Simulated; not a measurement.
# A slab of composition TiSi (16 atoms a cell, 9.1 Å from the lowest to the highest atom), built from the crystal TiSi of space group 62, at the in-plane lattice given

These are PBE (plane waves to 420 eV, PAW) values and carry that method's errors.

Model: 16-atom slab, 8x5x1 mesh, Fermi-Dirac 0.1 eV, dipole correction, 6 atoms held, the rest relaxed; no symmetry held; no spin, no spin-orbit, no U.

End structure:

```xyz
16
Lattice="3.6317 0.0000 0.0000 0.0000 6.5122 0.0000 0.0000 0.0000 28.0000" Properties=species:S:1:pos:R:3 pbc="T T T"
Ti     2.7238     2.1120     9.3623
Ti     0.9079     4.4002     8.0818
Ti     0.9081     1.1335    11.8477
Ti     2.7238     5.3682    10.5785
Si     2.7236     2.9677    11.9553
Si     0.9079     3.5422    10.4967
Si     0.9079     0.2861     9.4441
Si     2.7238     6.2261     8.0000
Ti     2.7226     2.1147    14.3992
Ti     0.9078     4.3743    13.1416
Ti     0.9081     1.1234    16.7600
Ti     2.7224     5.4161    15.5831
Si     2.7237     3.0377    17.0912
Si     0.9067     3.5524    15.6354
Si     0.9055     0.2902    14.4314
Si     2.7238     6.2168    12.9985
```

| Property | Result |
|---|---|
| work function of the top face | 4.07 eV |
| cost | about 13 core-minutes (a rough figure) |
